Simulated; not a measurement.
Start of a relaxation of Ga(P,Sb) alloy cell Ga8P7Sb (zinc blende start), prepared with a machine-learned potential:

```
CELL_PARAMETERS angstrom
      0.00000     5.58175     5.58175
      5.58175     0.00000     5.58175
      5.58175     5.58175     0.00000
ATOMIC_POSITIONS crystal
  Ga 0.00100 0.00100 0.00100
  Ga 0.00100 0.00100 0.49699
  Ga 0.00100 0.49699 0.00100
  Ga 0.02718 0.49094 0.49094
  Ga 0.49699 0.00100 0.00100
  Ga 0.49094 0.02718 0.49094
  Ga 0.49094 0.49094 0.02718
  Ga 0.49094 0.49094 0.49094
  P  0.12500 0.12500 0.12500
  P  0.12207 0.12207 0.62793
  P  0.12207 0.62793 0.12207
  P  0.12207 0.62793 0.62793
  P  0.62793 0.12207 0.12207
  P  0.62793 0.12207 0.62793
  P  0.62793 0.62793 0.12207
  Sb 0.62500 0.62500 0.62500
```

Method: PBE (plane waves to 420 eV, PAW). No spin–orbit coupling. Its k-point mesh 4×4×4, Fermi–Dirac width 0.01 eV.

Held fixed: nothing of the cell; free forces relaxed under 0.03 eV/Å.

Question: What does it relax into, and how much energy is released?

Answer: The energy falls by 0.098 eV, and the end has space group F-43m, which the start had and the run cannot lower.

```
CELL_PARAMETERS angstrom
      0.00000     5.59482     5.59482
      5.59482     0.00000     5.59482
      5.59482     5.59482     0.00000
ATOMIC_POSITIONS crystal
  Ga 0.00040 0.00040 0.00040
  Ga 0.00040 0.00040 0.49880
  Ga 0.00040 0.49880 0.00040
  Ga 0.02054 0.49315 0.49315
  Ga 0.49880 0.00040 0.00040
  Ga 0.49315 0.02054 0.49315
  Ga 0.49315 0.49315 0.02054
  Ga 0.49315 0.49315 0.49315
  P  0.12500 0.12500 0.12500
  P  0.12504 0.12504 0.62496
  P  0.12504 0.62496 0.12504
  P  0.12504 0.62496 0.62496
  P  0.62496 0.12504 0.12504
  P  0.62496 0.12504 0.62496
  P  0.62496 0.62496 0.12504
  Sb 0.62500 0.62500 0.62500
```
